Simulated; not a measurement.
System: CsCl-type CuZn. Method: PBEsol (plane waves, PAW).

Numerical settings: plane-wave cutoff 520 eV, 22×22×22 k mesh, Fermi–Dirac smearing of the program's default width, no spin polarisation, scalar-relativistic PAW data made under PBE.

Computed at the level's own relaxed cell.

Hill averages of the elastic tensor: K = 136.8 GPa, G = 40.2 GPa. The crystal is strongly anisotropic: the Reuss and Voigt bounds on G are 19.2 and 61.3 GPa, so what follows from the Hill G is a rough estimate. Volume 12.304 Å³/atom, mean atomic mass 64.478 u.

Q: Work out the density, the sound velocities of a polycrystal and the elastic Debye temperature, and Pugh's ratio at this level.

A: ρ = 1.66054 × 64.478/12.304 = 8.702 g/cm³. v_l = √[(K + 4G/3)/ρ] = 4.678 km/s and v_t = √(G/ρ) = 2.149 km/s. The mean follows from 3/v_m³ = 1/v_l³ + 2/v_t³: v_m = 2.421 km/s. Θ_D = (ħ/k_B) v_m (6π²/V)^(1/3) = 76.38 K Å s/km × 2.421 × 1.6884 Å⁻¹ = 312 K, counting all atoms of the cell. K/G = 3.40, to be set beside Pugh's rough bound of 1.75 between brittle and ductile metals.
